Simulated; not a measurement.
Base system: ZrN in the rock salt structure (space group Fm-3m, No. 225; a = 4.5528 Å).

Levels (PAW, earlier PAW set): PBEsol (420 eV, no spin-orbit coupling); r2SCAN (500 eV, no SOC).

The geometry is relaxed with PBEsol.

| Item | Value |
|---|---|
| PBEsol pressure | 0.0 GPa |

### Question
Predict the pressure from r2SCAN.

### Answer
The pressure goes from zero to 6.1 GPa.

Single points use the geometry relaxed with PBEsol. Their cutoffs differ, which shifts pressures a little. No phonon test of stability was made. The final runs are not spin-polarised. An odd electron count without spin: ZrN.
